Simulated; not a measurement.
## CsGeBr3 (Pm-3m, No. 221, 5 atoms in the cell; start mp-570223; high-temperature phase): properties by level of theory

| level (code) | lattice parameter a (Å) | cohesive energy (eV/atom) |
|---|---|---|
| LDA | 5.387 | 3.40 |
| PBE | 5.609 | 2.84 |
| PBEsol | 5.474 | 3.08 |
| PBE-D3(BJ) | 5.532 | 3.06 |
| r²SCAN | 5.544 | 2.93 |
| r²SCAN+rVV10 | 5.494 | 3.09 |

Caveats: the relaxation could not lower the start's symmetry, so the cell can be a saddle point above a distorted one (LDA, PBE, PBEsol, PBE-D3(BJ), r²SCAN, r²SCAN+rVV10). The program's density-functional and Hartree–Fock values are scalar-relativistic unless marked +SOC, with PAW data made under PBE.

Free atoms are spin-polarised, in the lowest state found; at levels without +SOC their spin–orbit coupling is left out.

A start named mp-… is a Materials Project structure, which need not be a measured phase.

The program is a first-principles code.
